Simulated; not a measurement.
Surface energy of the (0001) surface of hcp Ru in its 1x1 cell, outermost plane spacing 2.15 Å in the ideal cut, worked from total energies, which count from the potentials' own zero.

Calculation: PBE (plane waves to 420 eV, PAW).

Slab: 8 atoms, 15.0 Å thick at the start; k 16x16x1, smearing 0.1 eV, dipole-corrected; all atoms relaxed; held to the start's symmetry, so lower structures may exist; no spin, no spin-orbit, no U.

```json
[
 {"quantity": "slab, Ru8", "value": "-47027.3958 eV"},
 {"quantity": "bulk cell, Ru2, on the slab's in-plane mesh", "value": "-11757.3782 eV"},
 {"quantity": "area of one face", "value": "6.414 Å²"}
]
```

Task: What surface energy follows, as the mean over the slab's two faces?

Result: the slab holds N = 4 bulk cells, so E(slab) − N·E(bulk) = 2.117 eV. Divided by 2A = 12.83 Å² this is 165.0 meV/Å², and with 1 eV/Å² = 16.02 J/m², γ = 2.64 J/m².
